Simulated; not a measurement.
Base system: a 24-atom supercell of C in the diamond structure (space group Fd-3m, No. 227; a = 3.554 Å) at its relaxed geometry.

Method: PBEsol, PAW, 420 eV (without spin-orbit coupling), earlier PAW set.

For the base:

- Gap of the supercell = 4.11 eV
- Pressure = 0.0 GPa

One thing is altered: one C atom is added in an open site, starting 1.45 Å from the nearest host atom, atoms relaxed at fixed cell, starting from a slightly rattled geometry.

Q: What happens to the largest displacement of a host atom from its site in the perfect cell, gap of the supercell, pressure and final site of the added atom?

A: The largest displacement of a host atom from its site in the perfect cell amounts to 0.39 Å; the gap of the supercell decreases by 2.45 eV to 1.66 eV; the pressure goes from zero to 31.8 GPa; the final site of the added atom is 4 C at 1.39–1.49 Å.

The final site is the one reached from this start, not the most stable one: in diamond's most stable self-interstitial, the added atom and a host atom share a lattice site as a split pair. The gap and pressure belong to the site reached here. The cell is small, so the values are those of an ordered compound at a high defect concentration; dilute-limit values will differ. Seeded moments were not kept for C interstitial (started 1.45 Å from the nearest host atom). The defect cell is spin-polarised and ends with 0.0 μB.
